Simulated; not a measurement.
PbTiO3: strain tensor (xx, yy, zz, yz, xz, xy) = (−1.01, −1.26, −0.52, −0.96, +2.42, −1.33) %

The parent structure is PbTiO$_{3}$ (space group P4mm, No. 99; a = 3.842 Å, c = 4.487 Å). Axes: x, y, z lie along a, b, c of the conventional cell.

Perturbation: strain tensor (xx, yy, zz, yz, xz, xy) = (−1.01, −1.26, −0.52, −0.96, +2.42, −1.33) %; the atoms relax in the strained cell.

Method: r2SCAN, no spin-orbit coupling. Settings: 9×9×8 k-points, 0.05 eV Fermi–Dirac smearing.

```csv
quantity,base,changed,shift
space group,P4mm (No. 99),P1 (No. 1),–
shortest interatomic distance,1.741 Å,1.750 Å,+0.009 Å
energy relative to the base (free energy F),0 meV/atom,+14 meV/atom,+14 meV/atom
"pressure (mean of the normal stresses, compression positive)",-0.01 GPa,3.95 GPa,+3.96 GPa
band gap,2.15 eV,2.10 eV,-0.05 eV
gap character,–,"indirect, Z → Y",–
hole mass,–,"0.31 mₑ along x, 0.60 mₑ along y, 1.1 mₑ along z (at X)",–
largest internal atomic displacement,–,0.077 Å,–
"stress (xx, yy, zz, yz, xz, xy; compression positive)",–,"(4.67, 4.85, 2.34, 1.07, -2.89, 2.80) GPa",–
```

With Pb present, leaving out spin-orbit coupling can change the band edges. Effective masses come from finite differences of ±0.01 Å⁻¹. No phonon test of stability was made. The final runs are not spin-polarised. k-point labels follow each cell's own Brillouin zone.
